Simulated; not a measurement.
Starting geometry of a relaxation of a model of amorphous Ta18O49 on bcc Ta (110), as a machine-learned potential (CHGNet) left it. It is a model cell: composition and starting density were chosen by hand.

```yaml
crystal:
  lattice:
    - [9.95709, 0.00000, 0.00000]
    - [0.00000, 9.38764, 0.00000]
    - [0.00000, 0.00000, 20.00318]
  atoms:
    - { symbol: Ta, position: [0.16084, 0.98985, 0.02151] }
    - { symbol: Ta, position: [0.99471, 0.22605, 0.98951] }
    - { symbol: Ta, position: [0.16798, 0.48181, 0.01884] }
    - { symbol: Ta, position: [0.00170, 0.74073, 0.02304] }
    - { symbol: Ta, position: [0.51204, 0.98753, 0.01261] }
    - { symbol: Ta, position: [0.34538, 0.23299, 0.01486] }
    - { symbol: Ta, position: [0.49580, 0.48673, 0.02148] }
    - { symbol: Ta, position: [0.32934, 0.73070, 0.01346] }
    - { symbol: Ta, position: [0.82797, 0.98707, 0.01707] }
    - { symbol: Ta, position: [0.67631, 0.24896, 0.01781] }
    - { symbol: Ta, position: [0.84477, 0.49219, 0.00882] }
    - { symbol: Ta, position: [0.67580, 0.73311, 0.00870] }
    - { symbol: Ta, position: [0.99633, 0.99128, 0.13406] }
    - { symbol: Ta, position: [0.16351, 0.24313, 0.12840] }
    - { symbol: Ta, position: [0.99848, 0.49780, 0.13430] }
    - { symbol: Ta, position: [0.16847, 0.74413, 0.13690] }
    - { symbol: Ta, position: [0.33932, 0.99191, 0.13293] }
    - { symbol: Ta, position: [0.50252, 0.24487, 0.13273] }
    - { symbol: Ta, position: [0.33424, 0.49448, 0.13775] }
    - { symbol: Ta, position: [0.50463, 0.74190, 0.13227] }
    - { symbol: Ta, position: [0.66437, 0.99560, 0.13389] }
    - { symbol: Ta, position: [0.84078, 0.24493, 0.12724] }
    - { symbol: Ta, position: [0.67259, 0.49304, 0.13302] }
    - { symbol: Ta, position: [0.82711, 0.74385, 0.13478] }
    - { symbol: Ta, position: [0.16860, 0.99178, 0.24840] }
    - { symbol: Ta, position: [0.99683, 0.24553, 0.24501] }
    - { symbol: Ta, position: [0.16326, 0.49690, 0.25136] }
    - { symbol: Ta, position: [0.98966, 0.74519, 0.25433] }
    - { symbol: Ta, position: [0.49684, 0.99388, 0.25393] }
    - { symbol: Ta, position: [0.33743, 0.24501, 0.24857] }
    - { symbol: Ta, position: [0.50140, 0.49479, 0.25312] }
    - { symbol: Ta, position: [0.33659, 0.74311, 0.25257] }
    - { symbol: Ta, position: [0.82624, 0.99513, 0.24920] }
    - { symbol: Ta, position: [0.66523, 0.24536, 0.24923] }
    - { symbol: Ta, position: [0.83134, 0.49473, 0.25256] }
    - { symbol: Ta, position: [0.66556, 0.74462, 0.25774] }
    - { symbol: Ta, position: [0.99410, 0.99818, 0.36062] }
    - { symbol: Ta, position: [0.16268, 0.24467, 0.35562] }
    - { symbol: Ta, position: [0.99841, 0.49917, 0.37188] }
    - { symbol: Ta, position: [0.16184, 0.74127, 0.36414] }
    - { symbol: Ta, position: [0.31799, 0.99579, 0.37446] }
    - { symbol: Ta, position: [0.50491, 0.24118, 0.37205] }
    - { symbol: Ta, position: [0.32382, 0.49311, 0.36842] }
    - { symbol: Ta, position: [0.49078, 0.74606, 0.37424] }
    - { symbol: Ta, position: [0.66239, 0.99151, 0.36863] }
    - { symbol: Ta, position: [0.83345, 0.24017, 0.36430] }
    - { symbol: Ta, position: [0.66482, 0.50197, 0.36841] }
    - { symbol: Ta, position: [0.82765, 0.75680, 0.38978] }
    - { symbol: Ta, position: [0.97691, 0.94219, 0.87953] }
    - { symbol: Ta, position: [0.49284, 0.11932, 0.83990] }
    - { symbol: Ta, position: [0.04202, 0.24430, 0.47587] }
    - { symbol: Ta, position: [0.07588, 0.58597, 0.88867] }
    - { symbol: Ta, position: [0.54690, 0.54647, 0.50439] }
    - { symbol: Ta, position: [0.77198, 0.60599, 0.83173] }
    - { symbol: Ta, position: [0.84369, 0.60378, 0.62747] }
    - { symbol: Ta, position: [0.60018, 0.10140, 0.61759] }
    - { symbol: Ta, position: [0.07668, 0.13252, 0.76662] }
    - { symbol: Ta, position: [0.42012, 0.74592, 0.86809] }
    - { symbol: Ta, position: [0.81741, 0.28783, 0.83482] }
    - { symbol: Ta, position: [0.80178, 0.03991, 0.49267] }
    - { symbol: Ta, position: [0.16816, 0.50866, 0.52108] }
    - { symbol: Ta, position: [0.78037, 0.85253, 0.72675] }
    - { symbol: Ta, position: [0.07261, 0.88705, 0.48472] }
    - { symbol: Ta, position: [0.46152, 0.94957, 0.49356] }
    - { symbol: Ta, position: [0.29359, 0.44261, 0.77394] }
    - { symbol: Ta, position: [0.30388, 0.23018, 0.62753] }
    - { symbol: O, position: [0.95821, 0.15491, 0.87625] }
    - { symbol: O, position: [0.90449, 0.23241, 0.75243] }
    - { symbol: O, position: [0.17062, 0.28631, 0.80221] }
    - { symbol: O, position: [0.65592, 0.98955, 0.69458] }
    - { symbol: O, position: [0.28115, 0.40766, 0.68198] }
    - { symbol: O, position: [0.45344, 0.14704, 0.92899] }
    - { symbol: O, position: [0.49647, 0.26597, 0.64643] }
    - { symbol: O, position: [0.65757, 0.90722, 0.94956] }
    - { symbol: O, position: [0.36973, 0.50283, 0.53635] }
    - { symbol: O, position: [0.67856, 0.13201, 0.83489] }
    - { symbol: O, position: [0.40329, 0.06738, 0.58257] }
    - { symbol: O, position: [0.84031, 0.24696, 0.46885] }
    - { symbol: O, position: [0.48345, 0.74067, 0.49009] }
    - { symbol: O, position: [0.43495, 0.92658, 0.81960] }
    - { symbol: O, position: [0.57478, 0.37650, 0.45194] }
    - { symbol: O, position: [0.25578, 0.66589, 0.90702] }
    - { symbol: O, position: [0.94349, 0.73594, 0.85225] }
    - { symbol: O, position: [0.75311, 0.61822, 0.92833] }
    - { symbol: O, position: [0.22652, 0.36758, 0.44434] }
    - { symbol: O, position: [0.42038, 0.59328, 0.80490] }
    - { symbol: O, position: [0.42520, 0.28257, 0.79922] }
    - { symbol: O, position: [0.15346, 0.56976, 0.79521] }
    - { symbol: O, position: [0.14637, 0.70548, 0.51870] }
    - { symbol: O, position: [0.18232, 0.28683, 0.56047] }
    - { symbol: O, position: [0.18706, 0.14860, 0.95444] }
    - { symbol: O, position: [0.37389, 0.88858, 0.94716] }
    - { symbol: O, position: [0.43915, 0.14155, 0.45259] }
    - { symbol: O, position: [0.67772, 0.78248, 0.80332] }
    - { symbol: O, position: [0.99315, 0.46484, 0.47641] }
    - { symbol: O, position: [0.26376, 0.94728, 0.48357] }
    - { symbol: O, position: [0.01205, 0.06828, 0.53122] }
    - { symbol: O, position: [0.75196, 0.17345, 0.58018] }
    - { symbol: O, position: [0.14124, 0.98570, 0.82288] }
    - { symbol: O, position: [0.67323, 0.43160, 0.82406] }
    - { symbol: O, position: [0.00521, 0.53261, 0.60062] }
    - { symbol: O, position: [0.85157, 0.80742, 0.63691] }
    - { symbol: O, position: [0.63339, 0.94674, 0.54659] }
    - { symbol: O, position: [0.69038, 0.55328, 0.57773] }
    - { symbol: O, position: [0.91463, 0.95511, 0.76986] }
    - { symbol: O, position: [0.81545, 0.62013, 0.72511] }
    - { symbol: O, position: [0.80615, 0.32415, 0.93939] }
    - { symbol: O, position: [0.71861, 0.62053, 0.45066] }
    - { symbol: O, position: [0.10226, 0.86453, 0.94294] }
    - { symbol: O, position: [0.34727, 0.40540, 0.95764] }
    - { symbol: O, position: [0.92645, 0.46670, 0.83699] }
    - { symbol: O, position: [0.87417, 0.83558, 0.49175] }
    - { symbol: O, position: [0.50389, 0.64524, 0.94465] }
    - { symbol: O, position: [0.07946, 0.40006, 0.93271] }
    - { symbol: O, position: [0.18210, 0.12392, 0.68511] }
```

All values below come from PBE, scalar-relativistic without spin-orbit coupling (plane waves to 420 eV, PAW). Sampling: a 2×2×1 Γ-centred mesh; Fermi-Dirac width 0.1 eV; no spin polarisation. The cell may change along c alone.

Bonds are counted up to Ta-Ta 3.12 Å, Ta-O 2.60 Å, O-O 1.58 Å. Two cations that share two anions don't count as bonded, nor two that share one unless they lie closer than Ta-Ta 3.04 Å.

**Question.** What does the relaxation do?

**Answer.** The energy falls by 48 meV/atom in 21 steps, and the largest force component goes from 1.50 to 0.019 eV/Å. The calculation finished and met its thresholds. The volume changes by -1.6 %, to 1840.5 Å³ (the energy change holds a step of up to some meV/atom where a fresh plane-wave basis is taken at the new cell). Stress components of up to 2.6 GPa stay. Mean coordination at one set of cut-offs (metal atoms count anions alone where O, N, F or Cl are present; crystal and film together): Ta 1.98 to 2.09, O 2.67 to 2.82.

**Question.** Which 6 atoms move most, and how (Å, apart from the cell's own change and a common shift)?

**Answer.** 
```tsv
atom	dx	dy	dz
Ta55	-0.15	0.90	-0.36
O102	-0.18	0.84	0.27
O101	-0.26	0.68	0.21
O106	-0.39	0.55	-0.21
O112	0.06	-0.07	0.69
O89	-0.02	-0.06	-0.66
```
